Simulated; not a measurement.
A structure of Co 3C slid on a slip plane (in a parent form that need not be the stable one; started ferromagnetic) off equilibrium:

```yaml
crystal:
  lattice:
    - [2.49033, 0.00000, 0.00000]
    - [-1.24517, 2.15669, 0.00000]
    - [0.00000, 0.57512, 18.30012]
  atoms:
    - { symbol: Co, position: [0.00000, 0.00000, 0.00000], spin: 1.7 }
    - { symbol: Co, position: [0.31852, 0.63704, 0.11111], spin: 1.7 }
    - { symbol: Co, position: [0.63704, 0.27408, 0.22222], spin: 1.7 }
    - { symbol: Co, position: [0.95556, 0.91111, 0.33333], spin: 1.7 }
    - { symbol: Co, position: [0.27407, 0.54815, 0.44444], spin: 1.7 }
    - { symbol: Co, position: [0.59259, 0.18519, 0.55556], spin: 1.7 }
    - { symbol: Co, position: [0.91111, 0.82222, 0.66667], spin: 1.7 }
    - { symbol: Co, position: [0.22963, 0.45926, 0.77778], spin: 1.7 }
    - { symbol: Co, position: [0.54815, 0.09630, 0.88889], spin: 1.7 }
```

Level of theory: PBE (plane waves to 420 eV, PAW). Spin–orbit coupling is left out. Its k-point mesh 21×21×3, Fermi–Dirac width 0.05 eV.

### Question
What forces act on the atoms (eV/Å, in the order given)?

### Answer
```json
[
 {"atom": "Co1", "Fx": "0.000", "Fy": "-0.074", "Fz": "0.306"},
 {"atom": "Co2", "Fx": "0.000", "Fy": "-0.013", "Fz": "-0.068"},
 {"atom": "Co3", "Fx": "0.000", "Fy": "0.008", "Fz": "0.026"},
 {"atom": "Co4", "Fx": "0.000", "Fy": "-0.007", "Fz": "-0.008"},
 {"atom": "Co5", "Fx": "0.000", "Fy": "0.000", "Fz": "0.000"},
 {"atom": "Co6", "Fx": "0.000", "Fy": "0.007", "Fz": "0.008"},
 {"atom": "Co7", "Fx": "0.000", "Fy": "-0.008", "Fz": "-0.026"},
 {"atom": "Co8", "Fx": "0.000", "Fy": "0.013", "Fz": "0.068"},
 {"atom": "Co9", "Fx": "0.000", "Fy": "0.074", "Fz": "-0.306"}
]
```
